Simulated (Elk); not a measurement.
Worked example: self-consistent single point of Rb2S (Fm-3m, 3 atoms in the cell) in Elk.

Method of the run: LDA (PW92), all-electron FP-LAPW, Elk's shipped species files, default APW+lo basis (Elk).

```
CELL_PARAMETERS angstrom
      0.00000     3.82216     3.82216
      3.82216     0.00000     3.82216
      3.82216     3.82216     0.00000
ATOMIC_POSITIONS crystal
  Rb 0.75000 0.75000 0.75000
  Rb 0.25000 0.25000 0.25000
  S  0.00000 0.00000 0.00000
```

Reference input (self-consistent single point, DFT, PBEsol, all-electron FP-LAPW, Elk's shipped species files, default APW+lo basis): xctype = 22; rgkmax = 7; stype = 3; swidth = 0.00183747 Ha; ngridk = 5 5 5. This run's input differs from it in these lines:

```diff
@@ -4,3 +4,3 @@
 xctype
-  22
+  3
```

The program printed (abridged):

```
│ Self-consistent loop started │
│ Loop number : 1 │
 total energy                :     -6360.79927151
│ Loop number : 2 │
 total energy                :     -6360.74224679
RMS change in Kohn-Sham potential (target) :   0.1937980757     (  0.1000000000E-05)
Absolute change in total energy (target)   :   0.5702472054E-01 (  0.1000000000E-03)
│ Loop number : 3 │
 total energy                :     -6359.65253623
RMS change in Kohn-Sham potential (target) :   0.1431286759     (  0.1000000000E-05)
Absolute change in total energy (target)   :    1.103966746     (  0.1000000000E-03)
│ Loop number : 4 │
   [... lines left out ...]
Absolute change in total energy (target)   :   0.4054629890E-03 (  0.1000000000E-03)
│ Loop number : 13 │
 total energy                :     -6353.99289346
RMS change in Kohn-Sham potential (target) :   0.1462403676E-05 (  0.1000000000E-05)
Absolute change in total energy (target)   :   0.2272399070E-04 (  0.1000000000E-03)
│ Loop number : 14 │
 total energy                :     -6353.99287901
RMS change in Kohn-Sham potential (target) :   0.2693456416E-06 (  0.1000000000E-05)
Absolute change in total energy (target)   :   0.8767331565E-05 (  0.1000000000E-03)
Convergence targets achieved

│ Loop number : 15 │

Energies :
 Fermi                       :     0.918899264812E-01
 total energy                :     -6353.99289567

Density of states at Fermi energy :   0.1005559405E-05
 (states/Hartree/unit cell)

Estimated indirect band gap :   0.6839558683E-01
 from k-point      9 to k-point      1
Estimated direct band gap   :   0.8346107468E-01
 at k-point      1

Charges :
 core                        :    66.00000000
 valence                     :    24.00000000
 interstitial                :    4.718057636
 muffin-tins (core leakage)
  species :    1 (Rb)
   atom    1                 :    35.41637657     (  0.9309721041E-04)
   atom    2                 :    35.41637657     (  0.9309721041E-04)
  species :    2 (S)
   atom    1                 :    14.44918923     (  0.7075065011E-04)
 total in muffin-tins        :    85.28194236
 total calculated charge     :    90.00200484
 total charge                :    90.00000000
 error                       :   0.2004838423E-02

│ Self-consistent loop stopped │
```

The run converged in 15 iterations. The count includes the last loop, which Elk runs after its targets are met. Against the reference run the gap on the mesh goes from 2.066 to 1.861 eV.

The starting cell comes from a database of computed structures (which also holds hypothetical and non-ambient phases and stackings), without a prior relaxation at this level. Its lattice was rescaled by a random factor within 2.5 % of one. Values depend on the basis (sphere radii, cutoffs, local orbitals), which need not be converged.
